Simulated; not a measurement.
## Formation energies carbides, borides, silicides and germanides: r2SCAN from PBE

Each is the energy of the compound less that of its elements in their usual solids (graphite, black P, α-B, solid Br, I and Hg) or diatomic gases, per atom. Values in eV/atom. Rows that turn metallic or change their spin order or moment between the two levels are left out.

Computed with an electronic-structure code (plane waves, PAW), the program's default PAW set, cutoff 420 eV, 500 eV for r2SCAN. The structures are at rest with PBE; other levels are single points on them. Neutral cells; Fermi-Dirac smearing of at most 0.10 eV in the solids, energies taken to zero width. The lattices are those relaxed with PBE, so at other levels the solids can be strained, which adds to the spread. A dispersion term (D3(BJ), or D4 for r2SCAN) was computed beside these levels and is taken off wherever the name lacks it. No zero-point or thermal terms. The runs are scalar-relativistic, without spin-orbit coupling. † marks rows with a model cell or a structure that isn't matched here to a measured phase.

| system | spin state with PBE | PBE | r2SCAN |
|---|---|---|---|
| 1. TiSi2 (Fddd) | solids without spin | -0.56 | -0.53 |
| 2. RuSi (P2₁3) | solids without spin | -0.63 | -0.66 |
| 3. Sc3Si5 (P-62c) † | solids without spin | -0.62 | -0.64 |
| 4. TiSi2 (Cmcm) | solids without spin | -0.57 | -0.55 |
| 5. AgSi2 (Fm-3m) † | solids without spin | 0.52 | 0.64 |
| 6. WSi2 (I4/mmm) | solids without spin | -0.34 | -0.31 |
| 7. Be2Si (Fm-3m) † | solids without spin | 0.24 | (withheld) |
| 8. SiGe (R-3m) † | solids without spin | 0.02 | 0.01 |

Question: Use a least-squares line through the complete rows, the r2SCAN value on the PBE value, to estimate the missing value.

Answer: With x = the PBE value and y = the r2SCAN value, the seven complete rows give Σx = -2.18, Σy = -2.04, Σx² = 1.8062, Σxy = 1.8613. The slope is b = (nΣxy − ΣxΣy)/(nΣx² − (Σx)²) = 1.088 and the intercept a = (Σy − bΣx)/n = 0.047 eV/atom. The fitted rows themselves scatter about the line by 0.03 eV/atom (root mean square; median size 0.02), most for row 8 (-0.06). For row 7, x = 0.24 gives y = 0.047 + (1.088) × (0.24) = 0.31 eV/atom. The run itself gives 0.25 eV/atom, so the line misses by 0.06 eV/atom.

The program is a code for electronic structure.
